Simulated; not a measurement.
Consider a 16-atom cell of Cd(S,Se) started in the wurtzite structure, site fractions S 0.625, Se 0.375, short-range order -0.07 among the nearest mixed sites of the first mixed sublattice (0 is random, a negative value favours unlike neighbours), space group P1 at the end. Its start:

```
CELL_PARAMETERS angstrom
      8.55251    -0.00061     0.00136
     -0.00052     7.40616     0.00099
      0.00111     0.00094     6.97650
ATOMIC_POSITIONS crystal
  Cd 0.99974 0.33487 0.98809
  Cd 0.49936 0.33309 0.98504
  Cd 0.24954 0.82937 0.98662
  Cd 0.75079 0.83534 0.00051
  Cd 0.25324 0.16919 0.51480
  Cd 0.75202 0.15308 0.51160
  Cd 0.50685 0.67273 0.51041
  Cd 0.98982 0.67288 0.50883
  Se 0.99923 0.33426 0.37328
  Se 0.50526 0.33474 0.37117
  Se 0.24901 0.83233 0.37182
  S  0.74848 0.83273 0.37016
  S  0.24907 0.16476 0.88044
  S  0.75058 0.16560 0.87861
  S  0.50249 0.66788 0.87830
  S  0.99730 0.66795 0.87643
```

The mixing enthalpy is taken against the end members in the wurtzite type, relaxed in the same cell and mesh.

Methods: PBE (plane waves to 420 eV, PAW); PBE with spin-orbit coupling (plane waves to 420 eV, PAW). Geometries and values that name no level are of the first. Values not marked SOC have no spin–orbit coupling; PBE gaps are too small against experiment. Its k-point mesh 3×4×4, Fermi–Dirac width 0.01 eV.

```tsv
end member	weight	volume per atom (Å³)	PBE gap (eV)
CdS	0.625	25.99	1.12
CdSe	0.375	29.76	0.54
```

Task: Predict the alloy's volume, bond lengths, mixing enthalpy and gap.

Result: 
- volume per atom: 27.37 Å³
- Cd–S bonds (within 1.22 times the sum of covalent radii): 2.579 Å on average, from 2.551 to 2.591 (20)
- Cd–Se bonds (within 1.22 times the sum of covalent radii): 2.664 Å on average, from 2.649 to 2.685 (12)
- mixing enthalpy per site of the mixed sublattice: 12 meV
- departure of the mean lattice parameter from Vegard's line: under 0.15 %, inside the noise of the relaxations
- PBE gap over the mesh and listed points off it: 0.79 eV
- PBE+SOC gap over the mesh and listed points off it: 0.72 eV
- gap bowing from this cell (PBE): 0.5 eV
